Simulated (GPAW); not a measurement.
**Worked example: self-consistent single point of BaF2 (I4mm, 3 atoms in the cell) in GPAW**

Level of theory: PBE, GPAW PAW datasets PBE (gpaw-data 1.0.1) (plane waves; GPAW 25.7.0).

Input:

```python
from ase import Atoms
from ase.units import GPa
from gpaw import GPAW

atoms = Atoms(['Ba', 'F', 'F'],
              cell=[[0.000000, 3.090700, 3.090700],
                    [3.090700, 0.000000, 3.090700],
                    [3.090700, 3.090700, 0.000000]],
              scaled_positions=[[0.008089, 0.008089, -0.008089],
                                [0.250000, 0.250000, 0.250000],
                                [0.750000, 0.750000, 0.750000]],
              pbc=True)

calc = GPAW(mode={'name': 'pw', 'ecut': 900},
            xc='PBE',
            kpts=(3, 3, 3),
            occupations={'name': 'fermi-dirac', 'width': 0.01},
            nbands=-8,
            convergence={'bands': -6},
            symmetry={'symmorphic': False, 'tolerance': 0.0005},
            maxiter=120,
            txt='-')

atoms.calc = calc

energy = atoms.get_potential_energy()
print('Energy (eV):', round(energy, 6))
forces = atoms.get_forces()
print('Forces (eV/Ang):')
print(forces.round(5))
stress = atoms.get_stress()
print('Stress (GPa, Voigt):', (stress / GPa).round(4))
```

Output, abridged:

```
Input parameters:
  convergence: {bands: -6}
  kpts: [3 3 3]
  maxiter: 120
  mode: {ecut: 900,
         name: pw}
  nbands: -8
  occupations: {name: fermi-dirac,
                width: 0.01}
  symmetry: {symmorphic: False,
             tolerance: 0.0005}
  xc: PBE

species:
  Ba:
    name: Barium
    Z: 56.0
    valence: 10
    core: 46
    charge: 0.0
    file: Ba.PBE.gz

    # Using partial waves for Ba as LCAO basis

  F:
    name: Fluorine
    Z: 9.0
    valence: 7
    core: 2
    charge: 0.0
    file: F.PBE.gz

    # Using partial waves for F as LCAO basis

Reference energy: -226706.004082  # eV

Spin-paired calculation

Convergence criteria:
 Maximum [total energy] change in last 3 cyles: 0.0005 eV / valence electron
 Maximum integral of absolute [dens]ity change: 0.0001 electrons / valence electron
 Maximum integral of absolute [eigenst]ate change: 4e-08 eV^2 / valence electron
 Maximum number of scf [iter]ations: 120

Symmetries present (total): 8
Symmetries with fractional translations: 0
27 k-points: 3 x 3 x 3 Monkhorst-Pack grid
6 k-points in the irreducible part of the Brillouin zone
       k-points in crystal coordinates                weights
   0:     0.00000000    0.00000000    0.00000000          1/27
   1:     0.33333333    0.00000000   -0.33333333          8/27
   2:     0.33333333    0.00000000    0.33333333          4/27
   3:     0.33333333    0.33333333   -0.33333333          4/27
   4:     0.33333333    0.33333333    0.00000000          2/27
   5:     0.33333333    0.33333333    0.33333333          8/27

Wave functions: Plane wave expansion
  Cutoff energy: 900.000 eV
  Number of coefficients (min, max): 3599, 3695
  Pulay-stress correction: 0.000000 eV/Ang^3 (de/decut=0.000000)

Occupation numbers: Fermi-Dirac:
  width: 0.0100  # eV

Eigensolver

Densities:
  Coarse grid: 32*32*32 grid
  Fine grid: 64*64*64 grid
  Total Charge: 0.000000

Density mixing:
  Method: separate
  Backend: pulay
  Linear mixing parameter: 0.05
  old densities: 5
  Damping of long wavelength oscillations: 50

Hamiltonian:
  XC and Coulomb potentials evaluated on a 64*64*64 grid
  External potential:
    NoExternalPotential

XC parameters: PBE with 2 nearest neighbor stencil

Number of atoms: 3
Number of atomic orbitals: 13
Number of bands in calculation: 20
Number of valence electrons: 24
Bands to converge: 14

Density initialized from atomic densities
  13 bands from LCAO basis set
  7 bands from random numbers

Atomic positions and initial magnetic moments

Positions:
   0 Ba    -0.000000   -0.000000    0.050001    ( 0.0000,  0.0000,  0.0000)
   1 F      1.545350    1.545350    1.545350    ( 0.0000,  0.0000,  0.0000)
   2 F      4.636050    4.636050    4.636050    ( 0.0000,  0.0000,  0.0000)

Unit cell:
           periodic     x           y           z      points  spacing
  1. axis:    yes    0.000000    3.090700    3.090700    32     0.1115
  2. axis:    yes    3.090700    0.000000    3.090700    32     0.1115
  3. axis:    yes    3.090700    3.090700    0.000000    32     0.1115

  Lengths:   4.370910   4.370910   4.370910
  Angles:   60.000000  60.000000  60.000000

Effective grid spacing dv^(1/3) = 0.1217

     iter     time        total  log10-change:
                         energy   eigst   dens
iter:   1 --:--:--   -17.997195   +1.67
iter:   2 --:--:--   -17.752755   +0.48  -1.15
iter:   3 --:--:--   -17.078533   +0.12  -1.19
iter:   4 --:--:--   -17.077362   -1.48  -1.41
iter:   5 --:--:--   -17.114694   -2.07  -1.51
iter:   6 --:--:--   -17.114875   -3.52  -2.29
iter:   7 --:--:--   -17.107798c  -2.73  -2.28
iter:   8 --:--:--   -17.107420c  -4.05  -2.47
iter:   9 --:--:--   -17.108347c  -4.19  -2.50
iter:  10 --:--:--   -17.106619c  -3.77  -2.50
iter:  11 --:--:--   -17.105380c  -3.40  -2.65
iter:  12 --:--:--   -17.105322c  -4.26  -3.00
iter:  13 --:--:--   -17.105454c  -4.37  -2.97
iter:  14 --:--:--   -17.105365c  -4.51  -3.30
iter:  15 --:--:--   -17.105365c  -5.95  -3.95
iter:  16 --:--:--   -17.105373c  -5.40  -3.95
iter:  17 --:--:--   -17.105365c  -5.44  -3.80
iter:  18 --:--:--   -17.105365c  -7.63c -4.48c

Converged after 18 iterations.

Dipole moment: (0.000000, 0.000000, -1.957648) |e|*Ang

Energy contributions relative to reference atoms: (reference = -226706.004082)

Kinetic:        +21.674042
Potential:      -20.191920
External:        +0.000000
XC:             -18.607007
Entropy (-ST):   -0.000000
Local:           +0.019519
SIC:             +0.000000
--------------------------
Free energy:    -17.105365
Extrapolated:   -17.105365

Showing only first 2 kpts
 Kpt  Band  Eigenvalues  Occupancy
  0    10      1.82961    2.00000
  0    11      1.82961    2.00000
  0    12      8.74179    0.00000
  0    13     11.16005    0.00000

  1    10      1.64850    2.00000
  1    11      1.82769    2.00000
  1    12      9.69710    0.00000
  1    13     11.53041    0.00000

Fermi level: 3.88292

Gap: 6.899 eV
Transition (v -> c):
  (s=0, k=4, n=11, [0.33, 0.33, 0.00]) -> (s=0, k=0, n=12, [0.00, 0.00, 0.00])
Direct/indirect transitions are different
Direct gap: 6.912 eV
Transition at: (s=0, k=0, n=11, [0.00, 0.00, 0.00])
Energy (eV): -17.105365

Forces in eV/Ang:
  0 Ba    0.00000    0.00000   -0.19828
  1 F    -0.00000    0.00000    0.09699
  2 F     0.00000    0.00000    0.09699

Stress tensor:
    -0.010727     0.000000     0.000000
     0.000000    -0.010727    -0.000000
     0.000000    -0.000000    -0.010495
Stress (GPa, Voigt): [-1.7187 -1.7187 -1.6815 -0.      0.      0.    ]
```

The run converged in 18 iterations. GPAW prints stress with tension positive.

At such cutoffs GPAW's stress carries a finite-basis (Pulay) error, which enters relaxed cells too; its log prints stress with tension positive.

The starting cell has typed, rounded lattice constants, without a prior relaxation at this level. Its lattice was rescaled by up to half a per cent. One atom was moved a little off its site on purpose.
